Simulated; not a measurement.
Checking a run of the unnamed code on V (Im-3m, 1 atom in the cell). The aim is a self-consistent single point with DFT, PBE, plane waves, PAW files.

Cell that was meant: a = 2.5570 Å, b = 2.5570 Å, c = 2.5570 Å, α = 109.47°, β = 109.47°, γ = 109.47°.

Part of the input:

Unnamed-code input:
```yaml
    - [1.47628800, 1.47628800, -1.47628800]
  atoms:
    - { symbol: V, position: [0.00000000, 0.00000000, 0.00000000] }
basis:
  ecutwfc: 145.0
kpoints:
  mp_grid: { grid: [16, 16, 16] }
hamiltonian:
  xc: pbe
  pseudopotentials: { paw: { folder: ./paw }, kind: paw }
scf:
  occupations: { method: methfessel_paxton, width: 0.136 }
output:
  forces: true
  eigenvalues: true
```

The program printed (abridged):

```
   [... lines left out ...]
Bands: 11, of which v1, the nominal top of the filled ones, is band 7 counted from 1 (6 counted from 0)
Symmetry: 48 space group operations
Space group: Im-3m (ITA 229), of the structure as read, at distance tolerance 2.3e-5 Å
k-points: 145 of 4096
Initial density: superposition of atomic densities (chi_scale 0.1, normalization cell)
Initial wavefunctions: pseudopotential atomic-orbital guess
Eigensolver: davidson
Functional: x = pbe(κ = 0.804, μ = 0.2195149727645171), c = pbe(β = 0.06672455060314922)
SCF iter   1: F=—  HF=-2897.293240 eV  |F-HF|=—  |Δ(HF+E_count)|=         —  Δρ=3.52e-1  dr2=1.04e1  ethr=3.10e-3  ⟨swp⟩=3.8  Hψ=6649  notcnv=0
all-band conjugate gradients solve this SCF's bands
preconditioner: auto → none
SCF iter   2: F=—  HF=-2890.553637 eV  |F-HF|=—  |Δ(HF+E_count)|=    6.74e0  S|Δr|=    0.00e0  Δρ=7.04e-2  dr2=2.19e-1  ethr=3.10e-3  ⟨swp⟩=2.1  Hψ=4329  notcnv=0  defer=39
   [... lines left out ...]
SCF iter   5: F=—  HF=-2890.367598 eV  |F-HF|=—  |Δ(HF+E_count)|=   4.18e-4  S|Δr|=    0.00e0  Δρ=6.73e-4  dr2=4.50e-5  ethr=2.49e-5  ⟨swp⟩=1.0  Hψ=1551  notcnv=0  defer=40
SCF iter   6: F=—  HF=-2890.367595 eV  |F-HF|=—  |Δ(HF+E_count)|=   3.30e-6  S|Δr|=    0.00e0  Δρ=3.94e-5  dr2=1.38e-7  ethr=3.46e-7  ⟨swp⟩=1.0  Hψ=1575  notcnv=0  defer=40
SCF iter   7: F=-2890.367595 eV  HF=-2890.367595 eV  |F-HF|=2.53e-10  |Δ(HF+E_count)|=   2.90e-8  S|Δr|=    0.00e0  Δρ=1.60e-6  dr2=2.69e-10  ethr=7.69e-10  ⟨swp⟩=4.0  Hψ=4349  notcnv=0
SCF 1 converged in 7 iterations: F = -2890.367595 eV  dr2 = 2.69e-10
Stability not checked (fill_not_monotonic)
Free energy (F): -2890.367595 eV
Internal energy: -2890.366138 eV  (E = F + TS)
E sigma→0 (E₀):  -2890.367231 eV
Entropy (-TS):   -0.001457 eV (-1.457 meV/atom)
Fermi energy:    17.377068 eV
--- Forces (eV/Å), atoms counted from 1 ---
  atom   1  V     -0.00000000     0.00000000     0.00000000
--- Stress (GPa, compression-positive) ---
      -69.619382      -0.000000      -0.000000
       -0.000000     -69.619382      -0.000000
       -0.000000      -0.000000     -69.619382
  P = ⅓ Tr σ = -69.6194 GPa (-696.194 kbar)
  The stress holds the Pulay correction. Without it, at fixed plane waves, as pw.x and ABINIT print it: P = -824.8046 GPa
```

**Question.** Can these results be used? Check the input.

**Answer.** The run is not sound. The fault is a basis or grid far too coarse for these potentials. Far below the cutoff that the potentials were made for, the basis cannot represent the orbitals near the nuclei, and energies, forces and above all the stress go wrong. To fix it, restore the cutoff that the potentials need and check convergence. The run converged in 7 iterations without an error; against the sound input the free energy rises by 22.0 eV/atom and the pressure goes from 8.90 to -69.62 GPa. At a fixed set of plane waves, without the program's Pulay estimate, the pressure is -824.80 GPa against 8.68 GPa.

The sound input it was made from differs as follows (other fixes are possible):
```diff
-basis:
-  ecutwfc: 145.0
-  occupations: { method: methfessel_paxton, width: 0.136 }
+  occupations: { method: methfessel_paxton, width: 0.01 Ry }
```

With that input, the run converged in 7 iterations: free energy E − TS (on the zero of these files) -2912.3937 eV; Fermi level (on the code's own zero) 17.46 eV; pressure 8.90 GPa (DFT, PBE, plane waves, PAW files).

On the sound input: the starting cell comes from a database of computed structures (which also holds hypothetical and non-ambient phases and stackings), without a prior relaxation at this level. Its lattice was rescaled by a random factor within 2.5 % of one. Spin polarisation is off. With a pressure of about 9 GPa the cell is away from its equilibrium volume at this level. The unnamed code's pressure includes its estimate of the finite-basis (Pulay) stress.
